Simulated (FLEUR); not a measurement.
**Convergence study of the basis cutoff for Ru (Fm-3m, 1 atom in the cell)**

```
Ru
1.0
    0.00000     1.90138     1.90138
    1.90138     0.00000     1.90138
    1.90138     1.90138     0.00000
Ru
1
Direct
  0.00000   0.00000   0.00000
```

Method of the run: PBE, all-electron FLAPW (FLEUR), scalar-relativistic valence.

Base settings: Kmax = 4.3 1/bohr; GmaxXC = 17.2 1/bohr; xcFunctional = pbe; jspins = 1; l_soc = F; mode = hist; fermiSmearingEnergy = 0.00367493 Htr; mesh (inpgen div1-3) = 5 5 5; inpgen gamma flag = false; Gmax = 17.2 1/bohr.

Moved along: Gmax, GmaxXC.

The second cell is the first with its lattice scaled by 0.98.

The mesh stays at the base's, so the ladder's end is converged at best in this setting alone.

Only quantities that move along the ladder and can be compared are tabulated.

The starting cell comes from a database of computed structures (which also holds hypothetical and non-ambient phases and stackings), without a prior relaxation at this level. Its lattice was rescaled by up to half a per cent. Spin polarisation is off. Values depend on the basis (sphere radii, cutoffs, local orbitals), which need not be converged.

```csv
Kmax,free energy less the last step's (meV/atom),energy of the compressed cell less the first (meV/atom)
2.54 1/bohr,6627.04,-133.17
2.72 1/bohr,3659.44,-354.47
2.88 1/bohr,1708.26,-3.98
3.04 1/bohr,820.05,155.84
3.19 1/bohr,434.71,102.00
3.33 1/bohr,256.93,40.45
3.6 1/bohr,95.64,55.15
3.85 1/bohr,38.31,56.78
4.08 1/bohr,15.67,58.08
4.3 1/bohr,7.34,56.49
4.51 1/bohr,3.94,56.32
4.71 1/bohr,2.43,56.16
5 1/bohr,1.17,56.09
5.27 1/bohr,0.52,56.03
5.69 1/bohr,0.00,55.78
```

Coarsest Kmax that holds the energy of the compressed cell less the first within 2 meV/atom of the last step, with all finer ones: 4.3 1/bohr; the step before is off by 2.3 meV/atom.

Coarsest Kmax that holds the free energy within 5 meV/atom of the last step, with all finer ones: 4.51 1/bohr; the step before is off by 7.3 meV/atom.
